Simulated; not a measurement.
# Several settings converged on a (111) slab of Li2O (cut from a parent of space group no. 225; 12 atoms in the cell)

```yaml
crystal:
  lattice:
    - [3.25050, 0.00000, 0.00000]
    - [1.62525, 2.81501, 0.00000]
    - [0.00000, 0.00000, 23.28900]
  atoms:
    - { symbol: Li, position: [0.33333, 0.33333, 0.30057] }
    - { symbol: Li, position: [0.00000, 0.00000, 0.35755] }
    - { symbol: Li, position: [0.66667, 0.66667, 0.41453] }
    - { symbol: Li, position: [0.33333, 0.33333, 0.47151] }
    - { symbol: Li, position: [0.00000, 0.00000, 0.52849] }
    - { symbol: Li, position: [0.66667, 0.66667, 0.58547] }
    - { symbol: Li, position: [0.33333, 0.33333, 0.64245] }
    - { symbol: Li, position: [0.00000, 0.00000, 0.69943] }
    - { symbol: O, position: [0.66667, 0.66667, 0.32906] }
    - { symbol: O, position: [0.00000, 0.00000, 0.44302] }
    - { symbol: O, position: [0.33333, 0.33333, 0.55698] }
    - { symbol: O, position: [0.66667, 0.66667, 0.67094] }
```

Base method: LDA (PW92), default PAW files made with PBE (plane waves).

Base settings: basis.ecutwfc = 420 eV; kpoints.mp_grid.grid = 8 8 1; hamiltonian.xc = lda; hamiltonian.pseudopotentials = {kind: paw} (the program's default PAW files); scf.occupations.method = fermi_dirac; scf.occupations.width = 0.02 eV.

The count of work is k-points × plane waves × bands × iterations; it is no time. 

**The k-point mesh**

Only quantities that move along the ladder and can be compared are tabulated.

| kpoints.mp_grid.grid | free energy less the last step's (meV/atom) | largest difference of a force vector from the last step's (eV/Å) | gap on the mesh (eV) | count of work / last |
|---|---|---|---|---|
| 2 2 1 | 69.36 | 0.123 | 2.759 | 0.034 |
| 3 3 1 | 4.32 | 0.021 | 2.855 | 0.058 |
| 4 4 1 | 0.45 | 0.003 | 2.864 | 0.077 |
| 5 5 1 | 0.10 | 0.000 | 2.866 | 0.096 |
| 6 6 1 | 0.00 | 0.000 | 2.867 | 0.13 |
| 7 7 1 | 0.01 | 0.000 | 2.867 | 0.15 |
| 8 8 1 | -0.01 | 0.000 | 2.867 | 0.19 |
| 9 9 1 | 0.01 | 0.000 | 2.867 | 0.23 |
| 10 10 1 | 0.01 | 0.000 | 2.867 | 0.27 |
| 12 12 1 | 0.01 | 0.000 | 2.867 | 0.37 |
| 14 14 1 | 0.01 | 0.000 | 2.867 | 0.46 |
| 16 16 1 | 0.00 | 0.000 | 2.867 | 0.58 |
| 19 19 1 | 0.01 | 0.000 | 2.867 | 0.77 |
| 22 22 1 | 0.00 | 0.000 | 2.867 | 1.0 |

Coarsest kpoints.mp_grid.grid that holds the forces within 0.01 eV/Å of the last step, with all finer ones: 4 4 1, at 0.077 of the last step's count of work; the step before is off by 0.021 eV/Å.

Coarsest kpoints.mp_grid.grid that holds the free energy within 0.5 meV/atom of the last step, with all finer ones: 4 4 1, at 0.077 of the last step's count of work; the step before is off by 4.3 meV/atom.

**The depth of the slab**

On the (111) slab of Li2O (cut from a parent of space group no. 225; 3 atoms in the cell), and deeper slabs.

The mesh stays at the base's, so the ladder's end is converged at best in this setting alone.

Only quantities that move along the ladder and can be compared are tabulated.

| atoms | gap on the mesh (eV) | count of work / last |
|---|---|---|
| 3 | 2.516 | 0.025 |
| 6 | 2.771 | 0.061 |
| 9 | 2.847 | 0.12 |
| 12 | 2.867 | 0.18 |
| 15 | 2.871 | 0.25 |
| 18 | 2.871 | 0.37 |
| 21 | 2.870 | 0.48 |
| 27 | 2.868 | 0.72 |
| 33 | 2.866 | 1.0 |

Smallest size that holds the gap on the mesh within 0.05 eV of the last step, with all finer ones: 9, at 0.12 of the last step's count of work; the step before is off by 0.095 eV.

On the base run: the starting cell has typed, rounded lattice constants, without a prior relaxation at this level. The slab is cut from that crystal, and its faces are unrelaxed. Its lattice was rescaled by up to half a per cent. Spin polarisation is off, though cut faces can carry moments; a gap of a slab can lie between surface states.

Keys are those of the program.
